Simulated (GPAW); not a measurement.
## A short convergence ladder for SrGaGe (P-6m2, 3 atoms in the cell)

```
SrGaGe
1.0
    4.25660     0.00000     0.00000
   -2.12830     3.68633     0.00000
    0.00000     0.00000     4.69756
Sr Ga Ge
1 1 1
Direct
  0.00000   0.00000   0.00000
  0.33333   0.66667   0.50000
  0.66667   0.33333   0.50000
```

Base method: LDA (Perdew-Wang 92), GPAW PAW datasets LDA (gpaw-data 1.0.1) (plane waves; GPAW).

Base settings: mode = pw; ecut = 550 eV; xc = LDA; kpts = 5 5 3; mesh shift (steps) = 0 0 0; occupations.name = methfessel-paxton; occupations.width = 0.1 eV; occupations.order = 0; nbands = -9; convergence.forces = 0.001 eV/Å.

The count of work is k-points × plane waves × bands × iterations; it is no time. Core times come from one kind of shared machine, to one figure; runs under 30 s give none.

**The size of a vacancy's supercell**

On SrGaGe (P-6m2, 6 atoms in the cell), and larger cells.

Steps: 2 x 1 x 1 supercell, one Ge atom taken out, nothing relaxed; 2 x 2 x 1 supercell, one Ge atom taken out, nothing relaxed; then 2 x 2 x 2. The meshes are 3 5 3, 3 3 3 and 3 3 2, thinned only roughly in proportion.

Only quantities that move along the ladder and can be compared are tabulated.

| atoms | energy of the cell with the vacancy less the whole one (holds the removed atom on the program's zero: only its change counts) (eV) | count of work / last | core time / last (rough) |
|---|---|---|---|
| 6 | 6.865 | 0.19 | 0.2 |
| 12 | 7.058 | 0.25 | 0.2 |
| 24 | 7.020 | 1.0 | 1 |

Smallest size that holds the energy of the cell with the vacancy less the whole one (holds the removed atom on the program's zero: only its change counts) within 0.1 eV of the last step, with all finer ones: 12, at 0.25 of the last step's count of work and about 0.2 of the last step's time; the step before is off by 0.16 eV.

On the base run: the starting cell comes from a database of computed structures (which also holds hypothetical and non-ambient phases and stackings), without a prior relaxation at this level. Its lattice was rescaled by up to half a per cent. Without a gap this mesh is coarse (it stands for a supercell whose shortest vector is 14 Å). The whole cells' energies also shift with the mesh, by amounts comparable to the changes in the table, so the ladder mixes the effects of cell size and mesh and doesn't show convergence with size alone.
